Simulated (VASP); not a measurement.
**Hf: transverse stress against strain**

Hf (hcp, P6_3/mmc, 22.443 Å³/atom and stress up to 0.08 GPa in the relaxed cell, c along z) under a strain ε along a direction in the basal plane (axis x), the other axes held. PBE in VASP (plane waves, PAW), 480 eV, 18×18×10 Γ-centred mesh, Methfessel-Paxton smearing 0.10 eV; ions are relaxed, or left where forces stay under 0.02 eV/Å, within the symmetry of each cell. Stress is positive for a compressed cell.

Here s stands for strain and y for stress zz.

```csv
strain (%),stress zz (GPa)
-3.00,?
-1.50,0.94
-1.00,0.60
-0.50,0.26
0.00,-0.08
0.50,-0.42
1.00,-0.75
1.50,-1.09
```

Fit y against s with a straight line, and predict the withheld value at s = -3.00.

Means: s 0, y -0.077. About the means, the sum of products is -4.7350 and the sum of squares of s is 7.0000; the slope is their ratio. Least squares gives y = -0.077 - 0.6764·s. Residuals (row less fit): 0.002, 0.001, -0.001, -0.003, -0.005, 0.003, 0.002; standard error 0.003 (degrees of freedom: 5). The slope gives the elastic constant C13 = about 68 GPa. At the withheld row, y = -0.077 - 0.6764 × (-3.0) = 1.952 GPa. The calculation gives 1.99 GPa, 0.038 GPa above the prediction (1.2 % of the range of y in the table). The row lies outside the fitted rows, so this is an extrapolation. The scatter of the fitted rows lies at the last printed digit.

A polynomial of degree 2 through the 12 other runs of the series gives 1.98 there, so a smooth curvature accounts for most of the miss; the small rest can be noise of the mesh or higher terms. In a metal these values are sensitive to mesh and smearing; energies are taken to zero smearing, stresses follow the free energy. Rows are the converged runs of the series near zero and its far end; series whose fitted rows scatter by over a few per cent of the range, as at a crossing or softening among them, aren't shown in this form, nor equations of state whose B0' disagrees with the runs' pressures. Most that stay on the fit to the last digits aren't either.
